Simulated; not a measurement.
Start from BaFeO3 in the cubic perovskite structure (space group Pm-3m, No. 221; ferromagnetic).

```
BaFeO3
1.0
    3.88483     0.00000     0.00000
    0.00000     3.88483     0.00000
    0.00000     0.00000     3.88483
Ba Fe O
1 1 3
Direct
  0.00000   0.00000   0.00000
  0.50000   0.50000   0.50000
  0.00000   0.50000   0.50000
  0.50000   0.00000   0.50000
  0.50000   0.50000   0.00000
```

Calculations: PBEsol/PAW, no spin-orbit coupling.

Before the change:

- Largest site moment = 2.65 μB

One thing is altered: the cell is scaled by 0.9887 in all directions, atoms relaxed at fixed cell.

**Question.** Predict the new energy relative to the base and largest site moment.

**Answer.** The energy goes up by 6.8 meV/atom; the largest site moment drops by 0.09 μB (2.65 μB → 2.56 μB).

The cells carry an imposed strain or load. Stability against distortions was not tested. No Hubbard U is applied and the magnetic state is the run's own (BaFeO3 ferromagnetic); small cells can't hold the antiferromagnetic order that many such compounds have, so gaps and moments can be off. Many cubic perovskites are stable only at high temperature; tilts and polar distortions were not tested.
